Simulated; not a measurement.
# Refining one setting for a (001) slab of Cd (cut from a parent of space group no. 194; 4 atoms in the cell)

```yaml
crystal:
  lattice:
    - [2.95847, 0.00000, 0.00000]
    - [-1.47924, 2.56211, 0.00000]
    - [0.00000, 0.00000, 22.82890]
  atoms:
    - { symbol: Cd, position: [0.34081, 0.67420, 0.30577] }
    - { symbol: Cd, position: [0.66956, 0.34078, 0.43421] }
    - { symbol: Cd, position: [0.33082, 0.66181, 0.56558] }
    - { symbol: Cd, position: [0.65882, 0.32321, 0.69443] }
```

Computed with PBE, PAW files (plane waves).

The starting cell comes from a database of computed structures (which also holds hypothetical and non-ambient phases and stackings), without a prior relaxation at this level. The slab is cut from that crystal, and its faces are unrelaxed. Its atoms were displaced at random.

Held fixed: kpoints.mp_grid.grid = 7 7 1; hamiltonian.xc = pbe; hamiltonian.pseudopotentials = {kind: paw} (the program's default PAW files); scf.occupations.method = gaussian; scf.occupations.width = 0.0073 Ry.

ΔF is the free energy per atom less that of the last row (28.0).

| vacuum between outermost atoms (Å) | ΔF (meV/atom) | largest force (eV/Å) | plane waves | iterations |
|---|---|---|---|---|
| 3.0 | -30.9 | 0.013 | 1731 | 8 |
| 4.0 | -23.7 | 0.146 | 1855 | 8 |
| 5.0 | -14.1 | 0.113 | 2027 | 9 |
| 6.0 | -6.9 | 0.130 | 2149 | 9 |
| 8.0 | -1.16 | 0.149 | 2469 | 9 |
| 10.0 | -0.14 | 0.153 | 2739 | 9 |
| 12.0 | -0.02 | 0.154 | 3009 | 9 |
| 14.0 | 0.00 | 0.154 | 3305 | 9 |
| 15.0 | 0.00 | 0.154 | 3475 | 9 |
| 18.0 | 0.00 | 0.154 | 3929 | 9 |
| 22.0 | 0.00 | 0.154 | 4483 | 9 |
| 28.0 | 0.00 | 0.154 | 5355 | 9 |

Energy within 1 meV/atom of the last row: from vacuum between outermost atoms (Å) = 10.0 on; the one before it is off by 1.2 meV/atom.

Keys are those of the program.
